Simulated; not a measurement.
Consider Cs in the bcc (W type) structure (space group Im-3m, No. 229; a = 6.007 Å; relaxed with 0.1 eV smearing).

Level of theory: PBEsol (PAW, no SOC).

Strains are applied to the cell and any free atomic positions relax.

One change was made to it. Results:

The energy is nearly the same; the pressure goes from 0.00 to −0.03 GPa (compression positive).

### Question
What was done to the base?
(A) isotropic strain +2.50 %
(B) isotropic strain −2.00 %
(C) isotropic strain −3.00 %
(D) isotropic strain +0.50 %

### Answer
D, isotropic strain +0.50 %. For comparison, the energy relative to the base in the other runs: isotropic strain +2.50 % gives +3.6 meV/atom; isotropic strain −2.00 % gives +2.7 meV/atom; isotropic strain −3.00 % gives +6.1 meV/atom.

No phonon test of stability was made. The final runs are not spin-polarised.
